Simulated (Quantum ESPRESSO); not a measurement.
Quantum ESPRESSO run on a sheet of PbO (4 atoms in the cell): self-consistent single point.

Method: PBE, PseudoDojo standard norm-conserving (PBE) pseudopotentials (plane waves; Quantum ESPRESSO).

The change in words: atoms moved at random. Reference geometry:
```xyz
4
Lattice="3.9185 0.0000 0.0000 0.0000 3.9185 0.0000 0.0000 0.0000 16.3659" Properties=species:S:1:pos:R:3 pbc="T T T"
Pb     1.9593     0.0000     9.3659
Pb     0.0000     1.9593     7.0000
O      0.0000     0.0000     8.1830
O      1.9593     1.9593     8.1830
```

Reference input (self-consistent single point, DFT, PBE, plane waves, PseudoDojo standard norm-conserving (PBE) pseudopotentials): ecutwfc = 85 Ry; occupations = smearing; smearing = gaussian; degauss = 0.0073499 Ry; potentials = {Pb: Pb.upf, O: O.upf}; K_POINTS = automatic 6 6 1 0 0 0; conv_thr = 1e-09 Ry; mixing_beta = 0.3. This run's input differs from it in these lines:

```diff
@@ -8,5 +8,3 @@
 &SYSTEM
-  ibrav = 6
-  celldm(1) = 7.404914496
-  celldm(3) = 4.17656855459
+  ibrav = 0
   nat = 4
@@ -26,8 +24,12 @@
 ATOMIC_POSITIONS {crystal}
-Pb    0.500000000    0.000000000    0.572282000
-Pb    0.000000000    0.500000000    0.427718000
-O     0.000000000    0.000000000    0.500000000
-O     0.500000000    0.500000000    0.500000000
+Pb    0.489592000    0.001199000    0.574787000
+Pb    0.000673000    0.497172000    0.427153000
+O     0.004321000   -0.004255000    0.499423000
+O     0.505414000    0.505884000    0.498637000
 K_POINTS {automatic}
 6 6 1  0 0 0
+CELL_PARAMETERS {angstrom}
+   3.918512000     0.000000000     0.000000000
+   0.000000000     3.918512000     0.000000000
+   0.000000000     0.000000000    16.365934000
```

The program printed (abridged):

```
     Self-consistent Calculation

     iteration #  1     ecut=    85.00 Ry     beta= 0.30

     total energy              =    -345.33052538 Ry
     estimated scf accuracy    <       1.60088439 Ry

     iteration #  2     ecut=    85.00 Ry     beta= 0.30

     total energy              =    -345.66847513 Ry
     estimated scf accuracy    <       0.11060128 Ry

     iteration #  3     ecut=    85.00 Ry     beta= 0.30

     total energy              =    -345.67739116 Ry
     estimated scf accuracy    <       0.02146679 Ry

   [... 9 blocks of this kind left out ...]

     iteration # 13     ecut=    85.00 Ry     beta= 0.30

     total energy              =    -345.67969418 Ry
     estimated scf accuracy    <          1.1E-09 Ry

     iteration # 14     ecut=    85.00 Ry     beta= 0.30
     End of self-consistent calculation

     the Fermi energy is     1.2633 ev

!    total energy              =    -345.67969418 Ry
     estimated scf accuracy    <          5.8E-10 Ry
     smearing contrib. (-TS)   =      -0.00000000 Ry
     internal energy E=F+TS    =    -345.67969418 Ry

     convergence has been achieved in  14 iterations

     Forces acting on atoms (cartesian axes, Ry/au):

     atom    1 type  1   force =     0.01085574    0.00140750    0.00809200
     atom    2 type  1   force =     0.00198970   -0.00015947   -0.03969983
     atom    3 type  2   force =    -0.00773951    0.00660909    0.01333619
     atom    4 type  2   force =    -0.00510594   -0.00785711    0.01827163

     Total force =     0.049684     Total SCF correction =     0.000176

          total   stress  (Ry/bohr**3)                   (kbar)     P=       15.53
   0.00013366  -0.00000015   0.00001237           19.66       -0.02        1.82
  -0.00000015   0.00012015   0.00000226           -0.02       17.67        0.33
   0.00001237   0.00000226   0.00006288            1.82        0.33        9.25

   JOB DONE.
```

The run converged in 14 iterations. Against the reference run the free energy drops by 3.7 meV/atom, the largest force goes from 1.035 to 1.022 eV/Å and the gap on the mesh goes from 2.750 to 2.767 eV.

The starting cell was generated: these elements placed on a structure prototype, without a prior relaxation; it need not be a known phase or ordering of this composition. Its lattice was rescaled in the plane by a random factor within 2.5 % of one. For this run, on top of that: atoms moved at random. Spin-orbit coupling is off. Forces in this geometry exceed 1 eV/Å.

Cost on one core of a shared machine: roughly 6 min.
